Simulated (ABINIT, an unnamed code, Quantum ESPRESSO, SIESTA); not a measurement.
Code comparison for TiC (Fm-3m, 2 atoms in the cell)

Self-consistent single point.

```xyz
2
Lattice="0.0000 2.1780 2.1780 2.1780 0.0000 2.1780 2.1780 2.1780 0.0000" Properties=species:S:1:pos:R:3 pbc="T T T"
Ti     0.0000     0.0000     0.0000
C      2.1780     2.1780     2.1780
```

All programs got the same cell, k-point mesh and kind of occupations (in the unnamed code's words: kpoints.mp_grid.grid = 13 13 13; scf.occupations.method = gaussian; scf.occupations.width = 0.0147 Ry); potentials, basis and cutoffs are each program's usual ones.

```json
[
 {"code": "ABINIT", "model": "PBE, norm-conserving pseudopotentials (PseudoDojo nc-sr-05 PBE standard)", "pressure (GPa)": "-3.83", "k-points": "84", "cutoff": "84 Ry"},
 {"code": "unnamed code", "model": "PBE, default PAW files", "pressure (GPa)": "-4.11", "k-points": "84", "cutoff": "default"},
 {"code": "SIESTA", "model": "GGA PBE, numerical atomic orbitals DZP, PseudoDojo PBE standard norm-conserving potentials (rewritten from UPF to PSML)", "pressure (GPa)": "-5.40", "k-points": "1099", "cutoff": "grid 400 Ry"},
 {"code": "Quantum ESPRESSO", "model": "PBE, SSSP 1.1.2 precision (PBE) pseudopotentials", "pressure (GPa)": "-3.94", "k-points": "84", "cutoff": "65 Ry"}
]
```

The spread over the programs that give each value: pressure within 1.57 GPa.

The starting cell has typed, rounded lattice constants, without a prior relaxation at this level. Its lattice was rescaled by a random factor within 2.5 % of one. On the unnamed code's run: Spin polarisation is off. In the base run, with a pressure of about -4 GPa the cell is away from its equilibrium volume at this level.

Task: Why do the programs differ, and what cannot be compared?

Result: Differences of this kind can come from the potentials, where these differ, and from what each basis and cutoff leave unconverged. The zero of total energies and Fermi levels follows the potentials and each program's conventions, so they are not compared here. SIESTA uses small atom-centred bases, whose incompleteness enters pressures, forces and empty levels differently from a plane-wave cutoff. The unnamed code's pressure is given at a fixed set of plane waves, as the other plane-wave codes print theirs; with its correction for the finite basis it is -3.85 GPa (the shift of 0.27 GPa shows how far the cutoff is from converged). The smearing width is practically the same in all programs, so it does not explain the differences. The programs reduce the same mesh by symmetry to different extents, which changes the work and not the result. In the pressure, SIESTA (by 1.46) lies more than 1 GPa from the median of the plane-wave programs.

Left out of this page: GPAW, Elk and FLEUR (not drawn, or without a comparable value).

The unnamed code is a first-principles code.

Keys are those of the unnamed code.
